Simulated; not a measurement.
Functionals compared on NH2 on the 1x1 (111) surface of fcc Ir, one in a 2x2 cell, started at the site 'hollow Ir-Ir-Ir over Ir at depth 2.2 Å', in the program (plane waves, PAW). The structure was relaxed with PBE; the other rows are single points on it, each with its references at the same level. Cutoff 420 eV.

Slab: 19 atoms, 6.6 Å thick at the start under the adsorbate (thin: gaps and levels are the slab's own); k 6x6x1, smearing 0.1 eV, dipole-corrected; 8 atoms held, the rest relaxed; held to the start's symmetry, so lower structures may exist; no spin, no spin-orbit, no U, no dispersion correction. In the relaxation it left the hollow and ended atop a single Ir atom (N–Ir 1.97 Å), so all rows are for the atop site. In PBE it is, or lies within 0.03 eV of, the lowest of the starts that converged. These notes are the PBE run's. Adsorption energies are against NH3(g) − ½ H2(g). A negative adsorption energy means that the adsorbate is more stable on the surface than in its reference.

| functional | adsorption energy (eV) | work function of the top face (eV) | change of the work function (eV) | rough cost of the single point |
|---|---|---|---|---|
| PBE | 0.54 | 4.18 | -1.30 | – |
| RPBE | [?] | [?] | [?] | about 110 core-seconds (a rough figure) |

Some entries are withheld; supply them.


- RPBE, adsorption energy (eV): 0.73
- RPBE, work function of the top face (eV): 4.08
- RPBE, change of the work function (eV): -1.25

The program is a quantum-chemistry and plane-wave code.
